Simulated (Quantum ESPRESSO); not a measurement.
**σxx against uniaxial strain in bcc Ba (space group 229): C11 (Quantum ESPRESSO, PBE)**

```xyz
1
Lattice="-2.4745 2.5122 2.5122 2.4745 -2.5122 2.5122 2.4745 2.5122 -2.5122" Properties=species:S:1:pos:R:3 pbc="T T T"
Ba     0.0000     0.0000     0.0000
```

Level of theory: PBE, GBRV 1.5 ultrasoft (PBE) pseudopotentials (plane waves; Quantum ESPRESSO). Settings: ecutwfc = 52 Ry; ecutrho = 260 Ry; occupations = smearing; smearing = fd; degauss = 0.0036749 Ry; potentials = {Ba: ba_pbe_v1.uspp.F.UPF}; K_POINTS = automatic 24 24 24 0 0 0; conv_thr = 1e-10 Ry; mixing_beta = 0.5. The cell above is the first row's. The rows stretch one cube axis (x) by the strain ε and hold the other two. Stress is positive in tension. In all rows the k mesh is held.

| ε (%) | σxx (GPa) |
|---|---|
| -1.5 | ? |
| -1.0 | -0.106 |
| -0.5 | -0.044 |
| 0.0 | 0.016 |
| 0.5 | 0.074 |
| 1.0 | 0.130 |
| 1.5 | 0.184 |
| 2.0 | 0.236 |

Using a parabola, estimate the missing σxx at ε = -1.5 from the other rows, showing the fit.

Least squares gives σxx = 0.0160 + 0.11800·ε - 0.00400·ε². Residuals (row less fit): 0.0000, 0.0000, 0.0000, 0.0000, 0.0000, 0.0000, 0.0000; standard error 0.0000 (degrees of freedom: 4). The slope at ε = 0, 0.11800 GPa per cent, gives C11 ≈ 100 × 0.11800 = 12 GPa, for the static lattice. At the withheld row, σxx = 0.0160 + 0.11800 × (-1.5) - 0.00400 × (-1.5)² = -0.1700 GPa. The calculation gives -0.170 GPa, which the fit meets to the printed digits. The row lies outside the fitted rows, so this is an extrapolation.

Carrying the step between the two nearest rows on in a straight line would have given -0.168, off by 0.002; series whose last step already gives the withheld value aren't shown. The reference cell has the volume at which an earlier scan in this program and functional put its minimum by a fit. The unstrained cell stands at a pressure of -0.02 GPa, and the constants belong to that pressure. Spin-orbit coupling is off. Without a gap such slopes are sensitive to mesh and smearing. Cutoffs and mesh are single choices, not tested for convergence of this quantity. Series with a scatter that would blur these digits, or in which a gap closes, are not shown. Strain series were run only where this level's volume lies within 10 % of a first guess from the measured size.
